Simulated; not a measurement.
Partial pair distribution functions of a relaxed model of amorphous Si30N40, broadened by 0.06 Å; density 2.74 g/cm³. These are PBE, scalar-relativistic without spin-orbit coupling (plane waves to 420 eV, PAW) values and carry that method's errors.

It comes from a melt-quench run on a machine-learned potential (CHGNet), relaxed afterwards by DFT. N atoms were pushed apart under 1.9 Å during the dynamics, to hinder bonds among them. The hot cell started wider than the set density and was brought back towards it in steps. It is the lowest in DFT energy of 2 quenches. It is a model cell: composition and starting density were chosen by hand, and all elements were melted together. No dispersion term was used. A short ab initio anneal came between quench and relaxation. Its density started from a set value of 2.74 and ended at 2.74 g/cm³. The simulated quench (nominally 150 K/ps over its main leg) is rapid and tends to freeze in more defects than a deposited or slowly cooled glass has. A cell of this size samples the disorder only roughly. The volume was held where the preparation left it, at a PBE pressure of -1.6 GPa (tension). Stress components on the final sampling reach 3.8 GPa.

| r (Å) | g Si-N | g Si-Si | g N-N |
|---|---|---|---|
| 1.45 | 0.01 | 0.00 | 0.00 |
| 1.55 | 0.35 | 0.00 | 0.00 |
| 1.65 | 4.24 | 0.00 | 0.00 |
| 1.75 | 11.61 | 0.00 | 0.00 |
| 1.85 | 5.07 | 0.00 | 0.00 |
| 1.95 | 0.48 | 0.00 | 0.00 |
| 2.05 | 0.01 | 0.00 | 0.00 |
| 2.15 | 0.00 | 0.00 | 0.00 |
| 2.25 | 0.00 | 0.10 | 0.01 |
| 2.35 | 0.01 | 0.69 | 0.14 |
| 2.45 | 0.08 | 1.38 | 0.74 |
| 2.55 | 0.11 | 1.34 | 1.28 |
| 2.65 | 0.06 | 0.63 | 1.36 |
| 2.75 | 0.05 | 0.83 | 2.87 |
| 2.85 | 0.21 | 1.50 | 3.83 |
| 2.95 | 0.28 | 2.77 | 2.96 |
| 3.05 | 0.34 | 2.42 | 2.08 |
| 3.15 | 0.37 | 2.31 | 1.47 |
| 3.25 | 0.69 | 2.16 | 0.95 |
| 3.35 | 0.92 | 1.07 | 0.60 |
| 3.45 | 1.03 | 0.58 | 0.54 |
| 3.55 | 1.19 | 0.16 | 0.30 |
| 3.65 | 1.23 | 0.12 | 0.27 |
| 3.75 | 1.23 | 0.19 | 0.32 |
| 3.85 | 1.50 | 0.25 | 0.43 |
| 3.95 | 1.64 | 0.41 | 0.43 |
| 4.05 | 1.52 | 0.57 | 0.53 |
| 4.15 | 1.39 | 0.66 | 0.77 |
| 4.25 | 1.67 | 0.80 | 0.89 |
| 4.35 | 1.57 | 0.90 | 0.83 |
| 4.45 | 1.32 | 1.12 | 0.90 |
| 4.55 | 1.24 | 1.24 | 0.80 |
| 4.65 | 0.98 | 1.45 | 0.94 |
| 4.75 | 0.82 | 1.20 | 1.03 |

Within 2.06 Å each Si has 3.97 N neighbours on average.
